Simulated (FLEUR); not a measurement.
Troubleshooting FLEUR: a failed run on Cs2PtC2 (P-3m1, 5 atoms in the cell). The aim is a self-consistent single point with DFT, LDA (Perdew-Zunger), all-electron FLAPW (FLEUR), scalar-relativistic valence.

Cell that was meant: a = 5.6301 Å, b = 5.6301 Å, c = 5.2294 Å, α = 90.00°, β = 90.00°, γ = 120.00°.

Part of the input:

```xml
         <energyParameters s="6" p="6" d="5" f="5"/>
         <lo type="SCLO" l="1" n="5" eDeriv="0"/>
      </species>
   
   <atomGroups>
      <atomGroup species="Carbon (C)">
         <relPos label="                   1">.0000000000 .0000000000 .3795000000</relPos>
```

Log, with long lists cut:

```
inp.xml:101: parser error : Opening and ending tag mismatch: atomSpecies line 33 and fleurInput
</fleurInput>
             ^
Failed to parse xml file inp.xml
      Welcome to FLEUR        (www.flapw.de)
      MaX-Release 8.1          (www.max-centre.eu)
**************FLEUR-Error*****************
Error message: XML document file not parsable: inp.xml 
Error occurred in subroutine: xmlParseDoc
Hint: If there are no details listed above this message use 'xmllint --xinclude inp.xml '
Error from PE:0/1
 Last known location:
```

**Question.** Read the log: what does the program object to, and what is the fix?

**Answer.** The fault is a missing closing tag: `<atomSpecies>`, opened on line 33, is never closed, so the parser finds a mismatch when it reaches `</fleurInput>`. To fix it, put `</atomSpecies>` after the last species, before `<atomGroups>`. The program stopped before any SCF iteration.

An input that runs soundly differs in these lines (not the only fix; some lines may just follow from the change or write a value another way):
```diff
-   
+   </atomSpecies>
```

With that input, the run converged in 18 iterations: free energy E − TS -927376.2583 eV; top of the valence band (on the code's own zero) 6.39 eV; gap on the coarse 2 × 2 × 2 k-point mesh 1.11 eV; largest force (vector length) 0.766 eV/Å (DFT, LDA (Perdew-Zunger), all-electron FLAPW (FLEUR), scalar-relativistic valence).

On the sound input: the starting cell comes from a database of published, mostly measured structures (it also holds non-ambient and calculated ones), without a prior relaxation at this level. Spin-orbit coupling is off. Values depend on the basis (sphere radii, cutoffs, local orbitals), which need not be converged.
